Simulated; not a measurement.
NbIr3 (P6_3/mmc), PBEsol, DFPT electron-phonon coupling, linearised Boltzmann equation. Phonon-limited resistivity 9.46 μΩ·cm at 300 K along x (a = (5.52, 0.00, 0.00) Å; b = (-2.76, 4.78, 0.00) Å; c = (0.00, 0.00, 4.43) Å), 13.0 μΩ·cm at 400 K, current-weighted mean free path 18.7 nm, Drude plasma energy 4.78 eV.

Problem. Estimate the electronic thermal conductivity at 300 K by the Wiedemann-Franz law (L₀ = 2.44×10⁻⁸ W·Ω/K²).

Solution. L₀T/ρ = 2.44×10⁻⁸ × 300/(9.46×10⁻⁸) = 77.4 W/(m·K). Inelastic scattering puts the true Lorenz number somewhat under L₀ near and below the Debye temperature.

Problem. What Drude relaxation time do resistivity and plasma energy imply?

Solution. ω_p = 7.26e15 s⁻¹, so τ = 1/(ε₀ ω_p² ρ) = 22.6 fs, a damping ħ/τ of 29.1 meV.

Problem. What temperature coefficient of resistance follows, and how does it compare with 1/T?

Solution. (ρ₄₀₀ − ρ₃₀₀)/(100 K × ρ₃₀₀) = 3.74×10⁻³ K⁻¹, against 1/T = 3.33×10⁻³ K⁻¹ for a resistivity proportional to T. It lies higher because phonons are still being populated at 300 K; impurities would add a constant and lower it.

A metal at this level (no band gap). Only scattering by harmonic phonons is included (no impurities, grain boundaries, electron-electron scattering or thermal expansion). Spin-orbit coupling is left out, which matters with elements this heavy. Halving the electron mesh (20x20x20) moves the resistivity by up to 9 % at 300 K, the mean free path by up to 4 %. Smearing 0.20 eV; phonons on a 3x3x3 q mesh, which this run doesn't test.

Computed structure with no diffraction record at hand here (it may be known, metastable or hypothetical): NbIr3 (P6_3/mmc).
